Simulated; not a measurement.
A computed series for CsPbF3: pressure series

Take CsPbF₃ in the cubic perovskite structure (space group Pm-3m, No. 221) as the base.

```xyz
5
Lattice="4.8142 0.0000 0.0000 0.0000 4.8142 0.0000 0.0000 0.0000 4.8142" Properties=species:S:1:pos:R:3 pbc="T T T"
Cs     2.4071     2.4071     2.4071
Pb     0.0000     0.0000     0.0000
F      0.0000     2.4071     0.0000
F      2.4071     0.0000     0.0000
F      0.0000     0.0000     2.4071
```

Cell and atoms are relaxed at each pressure.

Levels (PAW): PBEsol (420 eV, spin-orbit coupling left out); HSE06 (420 eV, no SOC).

```json
[
 {"pressure (GPa)": "-2", "band gap, PBEsol (eV)": "2.83", "band gap, HSE06 (eV)": "4.00"},
 {"pressure (GPa)": "-1", "band gap, PBEsol (eV)": "2.72", "band gap, HSE06 (eV)": "3.87"},
 {"pressure (GPa)": "0", "band gap, PBEsol (eV)": "2.62", "band gap, HSE06 (eV)": "3.75"},
 {"pressure (GPa)": "0.7", "band gap, PBEsol (eV)": "2.55", "band gap, HSE06 (eV)": "3.67"},
 {"pressure (GPa)": "1.5", "band gap, PBEsol (eV)": "2.47", "band gap, HSE06 (eV)": "3.59"},
 {"pressure (GPa)": "3", "band gap, PBEsol (eV)": "2.34", "band gap, HSE06 (eV)": "3.43"},
 {"pressure (GPa)": "5", "band gap, PBEsol (eV)": "2.17", "band gap, HSE06 (eV)": "3.24"},
 {"pressure (GPa)": "7.5", "band gap, PBEsol (eV)": "?", "band gap, HSE06 (eV)": "?"},
 {"pressure (GPa)": "10", "band gap, PBEsol (eV)": "1.79", "band gap, HSE06 (eV)": "2.81"}
]
```

Task: Fit E_g = E₀ + αP + βP² to the rows shown and predict the withheld row.

Result: Least squares on the printed values gives 

- PBEsol: E₀ = 2.62 eV, α = -99.3 meV/GPa, β = 1.6 meV/GPa² (largest residual 0.01 eV); this predicts 1.97 eV, and the run gives 1.97 eV, in agreement
- HSE06: E₀ = 3.76 eV, α = -115 meV/GPa, β = 2.0 meV/GPa² (largest residual 0.01 eV); this predicts 3.01 eV, and the run gives 3.01 eV, in agreement.

Single points use the geometry relaxed with PBEsol. HSE06 gaps are upper bounds (no full band path). With Pb present, leaving out spin-orbit coupling can change the band edges. Load acts through the strain it causes; cell and atoms are relaxed under it. No phonon test of stability was made. No other phases were tried under pressure. Many cubic perovskites are stable only at high temperature; tilts and polar distortions were not tested.
